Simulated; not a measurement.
Consider BaTe in the rock salt structure (space group Fm-3m, No. 225; a = 7.0644 Å). Axes: x, y, z lie along the cube axes.

Method: PBE, PAW, 420 eV (spin-orbit coupling left out).

Modification: an isotropic linear strain of −1.00 %, atoms relaxed at fixed cell.

Predict the stress tensor and what it implies for the stiffness.

Stress of the strained cell less that of the base (GPa, compression positive):
```
   0.92    0.00    0.00
   0.00    0.92    0.00
   0.00    0.00    0.92
```

Then B = −ΔP/(ΔV/V₀) with ΔV/V₀ = -0.0297 gives secant stiffness values (nonlinear terms included at this strain): B ≈ 31 GPa.

Stability against distortions was not tested.
